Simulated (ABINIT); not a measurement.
ABINIT run on Ta (Im-3m, 2 atoms in the cell): self-consistent single point.

Method of the run: PBE, norm-conserving pseudopotentials (PseudoDojo nc-sr-05 PBE standard) (plane waves; ABINIT).

The change in words: 2 x 1 x 1 supercell, mesh divided and rounded up; nband: 12 → 18; ngkpt: 9 9 9 → 5 9 9. Reference geometry:
```
CELL_PARAMETERS angstrom
     -1.67975     1.67975     1.67975
      1.67975    -1.67975     1.67975
      1.67975     1.67975    -1.67975
ATOMIC_POSITIONS crystal
  Ta 0.00000 0.00000 0.00000
```

Reference input (self-consistent single point, DFT, PBE, plane waves, norm-conserving pseudopotentials (PseudoDojo nc-sr-05 PBE standard)): pseudos = [Ta.upf]; ecut = 58 Ry; ixc = 11; occopt = 6; tsmear = 0.272 eV; ngkpt = 9 9 9; nshiftk = 1; shiftk = 0 0 0; potentials = PseudoDojo nc-sr-05 PBE standard; nband = 12; kptopt = 1; nstep = 80. This run's input differs from it in these lines:

```diff
@@ -3,3 +3,3 @@
 pseudos "Ta.upf"
-acell 5.4980056062 5.4980056062 5.4980056062
+acell 10.9960112124 5.4980056062 5.4980056062
 rprim
@@ -8,7 +8,10 @@
          0.5773502692    0.5773502692   -0.5773502692
-natom 1
+natom 2
 ntypat 1
 znucl 73
-typat 1
-xcart    0.0000000000    0.0000000000    0.0000000000
+typat 1 1
+xcart
+         0.0000000000    0.0000000000    0.0000000000
+        -3.1742750167    3.1742750167    3.1742750167
+chkprim 0
 ecut 58 Ry
@@ -17,7 +20,8 @@
 tsmear 0.272 eV
-nband 12
+nband 18
 kptopt 1
-ngkpt 9 9 9
+ngkpt 5 9 9
 nshiftk 1
 shiftk 0 0 0
+chksymbreak 0
 nstep 80
```

The program printed (abridged):

```
--- !BeginCycle
solver: {iscf: 7, nstep: 80, nline: 4, wfoptalg: 0, }
tolerances: {tolvrs: 1.00E-10, }
...

     iter   Etot(hartree)      deltaE(h)  residm     vres2
 ETOT  1  -130.15755966956    -1.302E+02 1.386E-01 4.058E+01
 ETOT  2  -130.20528345723    -4.772E-02 1.956E-02 2.473E+00
 ETOT  3  -130.20579312162    -5.097E-04 5.693E-03 1.155E-03
 ETOT  4  -130.20579373389    -6.123E-07 2.931E-03 1.869E-05
 ETOT  5  -130.20579374282    -8.933E-09 1.551E-03 1.164E-06
 ETOT  6  -130.20579374328    -4.511E-10 1.031E-03 1.117E-08
 ETOT  7  -130.20579374328    -8.356E-12 3.136E-04 1.253E-11
 At SCF step    7       vres2   =  1.25E-11 < tolvrs=  1.00E-10 =>converged.

 Cartesian components of stress tensor (hartree/bohr^3)
  sigma(1 1)=  2.12617409E-04  sigma(3 2)= -5.61993336E-06
  sigma(2 2)=  2.06888081E-04  sigma(3 1)=  0.00000000E+00
  sigma(3 3)=  2.06888081E-04  sigma(2 1)=  0.00000000E+00

 ----iterations are completed or convergence reached----

 reduced coordinates (array xred) for    2 atoms
      -0.000000000008      0.000000000000      0.000000000000
       0.499999999992      0.000000000000      0.000000000000
 cartesian forces (eV/Angstrom) at end:
    1      0.00000000000000     0.00000000000000     0.00000000000000
    2      0.00000000000000    -0.00000000000000    -0.00000000000000
 frms,max,avg= 3.3389486E-28 4.0893601E-28   0.000E+00  0.000E+00  0.000E+00 e/A
   [... lines left out ...]
 Fermi (or HOMO) energy (hartree) =   0.47074   Average Vxc (hartree)=  -0.47098
   [... lines left out ...]
total_energy        : -1.30205793743283E+02
total_energy_eV     : -3.54307983434447E+03
band_energy         : -1.32591666600189E+01
...

-Cartesian components of stress tensor (GPa)         [Pressure= -6.1430E+00 GPa]
- sigma(1 1)=  6.25541909E+00  sigma(3 2)= -1.65344120E-01
- sigma(2 2)=  6.08685646E+00  sigma(3 1)=  0.00000000E+00
- sigma(3 3)=  6.08685646E+00  sigma(2 1)=  0.00000000E+00

 Calculation completed.
```

The run converged in 7 iterations. Against the reference run the free energy falls by 5.8 meV/atom and the pressure goes from -5.95 to -6.14 GPa. The crystal is the same in both runs, so these shifts are k-mesh errors and no effect of the supercell: 5 divisions along the doubled axis don't sample the same points as 9 in the primitive cell. The unequal diagonal stresses, which cubic symmetry forbids, have the same origin.

The starting cell comes from a database of computed structures (which also holds hypothetical and non-ambient phases and stackings), without a prior relaxation at this level. Its lattice was rescaled by a random factor within 2.5 % of one. Spin polarisation is off. With a pressure of about -6 GPa the cell is away from its equilibrium volume at this level.

Cost on one core of a shared machine: roughly 3 min.
